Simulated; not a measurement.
Step 2 of the relaxation of Pb on the C site in diamond, charge 0: positions (Å) and forces (eV/Å). Method: PBE, PAW (plane waves to 420 eV). 2×2×2 shifted k-points, no spin polarisation. The relaxation began from host sites, with small random moves.

```
64
Lattice="7.1431 0.0000 0.0000 0.0000 7.1431 0.0000 0.0000 0.0000 7.1431" Properties=species:S:1:pos:R:3:forces:R:3 pbc="T T T"
Pb    -0.0355     0.0361     0.0038    1.8816    0.9452   -1.1762
C      0.0443     1.8301     1.8100   -0.9376    0.0120    1.5787
C      0.9777     0.9968     1.0398    9.2081    7.3081    6.3762
C      0.9100     2.6863     2.7244   -1.0011    0.9651   -1.0683
C      1.8008    -0.0089     1.8480    1.2261    1.1461   -0.7824
C      1.8358     1.8312    -0.0042   -0.4319   -0.5933    1.2909
C      2.6886     0.9175     2.6506    0.4439   -1.5833    2.0968
C      2.6928     2.7278     0.8889    0.0759   -0.9242   -0.3452
C      0.0418     0.0039     3.5837   -1.5469   -0.6646    0.4031
C      0.0181     1.8288     5.3620   -2.1381   -0.5604   -2.6182
C      0.9393     0.8897     4.4643   -1.0744   -0.1248    0.6209
C      0.8914     2.6694     6.2115    0.8965    1.3558    2.2930
C      1.8149    -0.0260     5.3735    0.0321   -0.7950   -2.2697
C      1.7879     1.7828     3.5724    0.8551    0.3073    0.2621
C      2.6932     0.8525     6.2481   -0.7687    2.0155    0.1627
C      2.6794     2.6803     4.4710    0.1475   -0.2456   -0.1580
C      0.0216     3.5888     0.0288   -1.2949   -0.7027   -2.3205
C      0.0146     5.3666     1.8114   -1.7228   -2.4902    0.3996
C      0.8788     4.4757     0.8582    1.3503    0.0035    1.9376
C      0.9010     6.2280     2.7146    0.1376    1.0224   -0.8024
C      1.7886     3.5690     1.7872   -0.0750    0.7313    0.1257
C      1.8032     5.3730    -0.0259    1.0123   -2.0632   -0.3418
C      2.6804     4.4595     2.6803   -0.3624    0.0521   -0.0441
C      2.7142     6.2376     0.8906   -1.7489    1.1815    0.2706
C     -0.0039     3.5749     3.5672   -0.9069   -0.5170    0.0191
C      0.0117     5.2945     5.3458   -0.4619    1.0719   -1.4977
C      0.8514     4.4563     4.4437    1.2416   -1.1246    0.1152
C      0.9571     6.1309     6.1328    7.8927   -6.2986   -6.1594
C      1.7905     3.5656     5.3571   -0.1032    0.4241   -0.4993
C      1.7830     5.3486     3.5778   -0.3752   -0.5340    0.1403
C      2.7223     4.4745     6.2497   -1.3219   -0.9523    0.3889
C      2.6550     6.2169     4.4698    1.5174    1.5004   -0.5544
C      3.5478     0.0265    -0.0182    1.3497   -1.3205    1.0691
C      3.5686     1.7931     1.7862    0.6678    0.2844   -0.8310
C      4.4833     0.8969     0.8572   -1.6738   -0.5757    1.5807
C      4.4699     2.6758     2.6756   -0.1414   -0.1705    0.2859
C      5.3126    -0.0409     1.7940    0.5420   -0.1503    1.2869
C      5.3011     1.7878    -0.0228    0.9871    1.3803   -0.7729
C      6.2525     0.8875     2.7215    0.5365   -0.0352   -1.6853
C      6.2665     2.6648     0.8584   -0.4437    0.9681    1.4061
C      3.5688    -0.0027     3.5775   -0.4362   -0.3878   -0.3405
C      3.5734     1.7857     5.3602   -0.2341   -0.8711   -0.4948
C      4.4619     0.8561     4.4380   -1.1499    1.4564   -0.2522
C      4.4376     2.6519     6.2691   -0.2411    2.2231   -0.1899
C      5.3374     0.0456     5.3085   -1.2614   -1.6754   -0.3630
C      5.3625     1.7810     3.5760   -0.5289   -0.5361   -0.2542
C      6.1085     1.0012     6.1059   -6.3123    7.9533   -7.0166
C      6.2247     2.6527     4.4578    1.7969    2.0843   -0.0640
C      3.5666     3.5813     0.0059    0.6554    0.4261    0.2189
C      3.5686     5.3563     1.7922    0.1451   -0.2036    0.4272
C      4.4554     4.4761     0.9323   -0.0370   -1.3554   -1.9869
C      4.4511     6.2223     2.7167   -0.7812    1.4180   -0.9343
C      5.3503     3.5718     1.7908    0.1047   -0.4766   -0.5879
C      5.3622     5.3478     0.0327   -2.3740   -1.2609   -0.5326
C      6.2114     4.4465     2.6681    2.4042   -0.0163    0.9871
C      6.1678     6.1092     0.9731   -8.2406   -6.8752    9.7380
C      3.5711     3.5687     3.5775    0.0803   -0.0673   -0.1814
C      3.5701     5.3521     5.3541    0.3358    0.1931    0.0730
C      4.4584     4.4587     4.4643    0.1995   -0.0403    0.2093
C      4.4287     6.2756     6.2575    1.3308   -0.3788   -0.4492
C      5.3563     3.5754     5.3606   -0.4560   -0.5552    0.1193
C      5.3527     5.3492     3.5701   -0.2971   -0.4077    0.0987
C      6.2391     4.4968     6.2324    0.2461   -2.0995    1.2338
C      6.2230     6.2188     4.4544    1.5799    1.2047    0.3588
```

The cell's energy here lies 6.50 eV above the relaxed end, reached after 6 steps.
